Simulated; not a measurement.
Starting geometry of a relaxation of a model of amorphous Hf₁₈O₃₅H, as a machine-learned potential (CHGNet) left it. It is a model cell: composition and starting density were chosen by hand, and all elements were melted together. Formal charges leave 3 electrons over.

```xyz
54
Lattice="8.8401 0.0000 0.0000 0.0000 8.8401 0.0000 0.0000 0.0000 8.8401" Properties=species:S:1:pos:R:3 pbc="T T T"
Hf     5.3731     1.5952     2.5976
Hf     6.5847     2.9459     6.7417
Hf     0.2539     2.6116     4.3442
Hf     1.2210     5.8072     3.4891
Hf     7.3411     7.9682     1.7283
Hf     3.0943     3.8351     1.7269
Hf     4.4680     0.9897     8.2597
Hf     3.7807     7.1878     1.5150
Hf     8.7239     2.5947     1.2823
Hf     6.8239     4.9816     3.3877
Hf     8.6210     0.6223     7.4758
Hf     2.6771     0.3307     4.4677
Hf     5.9925     5.0164     0.6075
Hf     1.5317     4.2502     7.2632
Hf     3.8655     3.7371     5.2053
Hf     7.7439     6.0769     7.0388
Hf     6.1980     8.5165     5.4232
Hf     2.5660     7.2581     6.7871
O      7.8994     1.6677     5.6922
O      7.1895     6.7481     0.0246
O      8.6900     0.3659     0.7229
O      1.2221     3.5871     2.6421
O      4.4887     2.6122     6.9740
O      1.9890     6.4494     1.8056
O      1.1054     1.0066     3.5345
O      6.2366     0.7332     7.2375
O      8.5491     4.6314     4.3589
O      3.2099     4.8201     3.5966
O      5.9239     3.8357     4.9215
O      1.8770     3.0692     5.6070
O      3.9369     5.2506     0.5496
O      3.8698     2.0403     1.0809
O      4.0066     1.9734     4.1148
O      3.7924     8.5896     2.9093
O      3.2049     5.2767     6.4890
O      0.9494     6.2382     7.5609
O      5.6720     0.2490     1.0104
O      7.7147     4.4359     1.4860
O      7.7684     2.3988     8.3645
O      6.0777     4.8440     7.4590
O      5.7088     6.4410     2.1691
O      4.2097     8.3487     5.8916
O      1.6221     0.2942     6.6382
O      7.4946     2.2925     2.8923
O      5.3177     3.7364     2.2582
O      1.9262     7.2114     4.7736
O      6.4813     0.0138     3.5024
O      3.4639     8.0413     8.5305
O      6.3000     6.3818     5.2051
O      8.2467     6.6953     2.9650
O      8.4320     4.1854     6.7674
O      1.6267     3.3688     0.1751
O      7.9779     7.9344     6.2607
H      5.4991     5.9261     5.5682
```

These are PBE, scalar-relativistic without spin-orbit coupling (plane waves to 420 eV, PAW) values and carry that method's errors. Sampling: the zone centre alone; Fermi-Dirac width 0.02 eV; collinear spin, started from a total moment of 1 μB (at the end a net moment of 1.0 μB). The cell may change its shape at fixed volume.

Neighbours within Hf-Hf 3.34 Å, Hf-O 2.72 Å, Hf-H 2.27 Å, O-O 1.58 Å, O-H 1.16 Å, H-H 0.90 Å count as bonded. Two cations that share two anions don't count as bonded, nor two that share one unless they lie closer than Hf-Hf 3.25 Å.

**Question.** What does the relaxation do?

**Answer.** The energy falls by 56 meV/atom in 21 steps, and the largest force component goes from 1.31 to 0.020 eV/Å. Self-consistency was reached. Stress components of up to 1.7 GPa stay. Mean coordination at one set of cut-offs (metal atoms count anions alone where O, N, F or Cl are present): Hf 6.00 to 6.22, O 3.11 to 3.23, H 1.00 to 1.00. A later run seeded with moments kept them.

**Question.** Which 6 atoms move most, and how (Å, apart from the cell's own change and a common shift)?

**Answer.** 
```csv
atom,dx,dy,dz
O22,0.03,-0.93,-0.21
O39,0.75,0.19,-0.51
O25,0.00,-0.36,0.54
O33,-0.34,0.27,-0.33
O27,0.31,-0.13,-0.38
O51,-0.22,0.22,-0.38
```
